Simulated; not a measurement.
YN under load (space group Immm), the program with r2SCAN with spin-orbit coupling, rigid bands. Condition of this run: uniaxial stress along [110] of 1 GPa (compression positive) (the target of the relaxation). Band gap 0.55 eV, N_c = 1.22e19 cm⁻³ and N_v = 2.02e19 cm⁻³ at 300 K, conductivity masses along z (a = (0.00, 2.44, 2.45) Å; b = (2.44, 0.00, 2.45) Å; c = (2.44, 2.44, 0.00) Å) of 0.214 mₑ (electrons) and 0.670 mₑ (holes). Take k_BT = 0.02585 eV.

**Question.** Find the intrinsic carrier density and the intrinsic Fermi level.

**Answer.** n_i = √(N_c N_v) exp(−E_g/2k_BT) = 1.57e19 × exp(−10.64) = 3.8e14 cm⁻³. The level lies (k_BT/2) ln(N_v/N_c) = 7 meV from mid-gap (positive towards the conduction band). Each 0.1 eV added to the gap lowers n_i by a factor of 6.9.

**Question.** A film of it is 8 nm thick, with its normal along the direction named. Estimate the confinement energies in an infinite well.

**Answer.** ħ²π²/(2m t²) = 0.376 eV·nm²/(m/mₑ × t²) gives 27.5 meV for electrons and 8.77 meV for holes, so the gap would widen to about 0.59 eV. Finite barriers and nonparabolic bands lower this, and with several valleys or bands the heaviest mass along the normal sets the lowest level, not this average.

**Question.** What thermal injection velocity √(2k_BT/πm) limits a ballistic channel along the direction named?

**Answer.** 1.16e7 cm/s for electrons and 6.57e6 cm/s for holes, a ratio of √(m_h/m_e) = 1.77, for dilute carriers.

Rigid bands with the computed gap; masses take one relaxation time for all states.
